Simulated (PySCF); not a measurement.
A self-consistent single point of CaSe (Fm-3m, 2 atoms in the cell) with PySCF.

Computed with PBE, Gaussian basis gth-dzvp-molopt-sr, GTH pseudopotentials gth-pbe, FFT density fitting with multigrid (PySCF).

```yaml
crystal:
  lattice:
    - [0.00000, 3.04004, 3.04004]
    - [3.04004, 0.00000, 3.04004]
    - [3.04004, 3.04004, 0.00000]
  atoms:
    - { symbol: Ca, position: [0.00000, 0.00000, 0.00000] }
    - { symbol: Se, position: [0.50000, 0.50000, 0.50000] }
```

Reference input (self-consistent single point, DFT PBE, Gaussian basis gth-dzvp-molopt-sr, GTH pseudopotentials gth-pbe, FFT density fitting with multigrid): cell.basis = gth-dzvp-molopt-sr; cell.pseudo = gth-pbe; cell.ke_cutoff = 110 Ha; make_kpts mesh = 6 6 6; mf.xc = pbe,pbe; cell.precision = 1e-07; solver class = KRKS; density fitting = multigrid_numint; mf.conv_tol = 1e-08 Ha; mf.max_cycle = 50. This run's input differs from it in these lines:

```diff
@@ -20,3 +20,3 @@
 
-kpts = cell.make_kpts([6, 6, 6])
+kpts = cell.make_kpts([4, 4, 4])
 mf = dft.KRKS(cell, kpts).multigrid_numint()
```

The program printed (abridged):

```
init E= -46.351673174331
  HOMO = 0.186059701629  LUMO = 0.272100632839  gap/eV = 2.34129
cycle= 1 E= -46.3004244512663  delta_E= 0.0512  |g|= 0.324  |ddm|= 18.6
  HOMO = 0.202609990437  LUMO = 0.27579030229  gap/eV = 1.99134
cycle= 2 E= -46.3001589435389  delta_E= 0.000266  |g|= 0.358  |ddm|=  1.4
  HOMO = 0.19525389969  LUMO = 0.277855768935  gap/eV = 2.24771
cycle= 3 E= -46.3010939337227  delta_E= -0.000935  |g|= 0.0372  |ddm|= 0.796
  HOMO = 0.195574488846  LUMO = 0.277430879215  gap/eV = 2.22743
cycle= 4 E= -46.3011024759926  delta_E= -8.54e-06  |g|= 0.00425  |ddm|= 0.084
  HOMO = 0.195673576666  LUMO = 0.277485202377  gap/eV = 2.22621
cycle= 5 E= -46.3011025820635  delta_E= -1.06e-07  |g|= 4.13e-05  |ddm|= 0.011
  HOMO = 0.195672686593  LUMO = 0.277485323957  gap/eV = 2.22624
cycle= 6 E= -46.3011025820755  delta_E= -1.2e-11  |g|= 6.48e-07  |ddm|= 8.41e-05
  HOMO = 0.195672707899  LUMO = 0.277485310391  gap/eV = 2.22623
nelec by numeric integration = 16.000000000000952
Extra cycle  E= -46.3011025820753  delta_E= 2.06e-13  |g|= 8.03e-07  |ddm|= 3.09e-06
converged SCF energy = -46.3011025820753
electrons per cell = 16.000000
highest filled level = 0.195673 Ha, lowest empty level = 0.277485 Ha
```

The run converged in 6 iterations. Against the reference run the free energy rises by 6.8 meV/atom and the gap on the mesh hardly changes (2.236 to 2.226 eV).

The starting cell comes from a database of computed structures (which also holds hypothetical and non-ambient phases and stackings), without a prior relaxation at this level. Its lattice was rescaled by a random factor within 2.5 % of one. Values carry the incompleteness of an atom-centred basis.

Cost on one core of a shared machine: roughly 80 s.
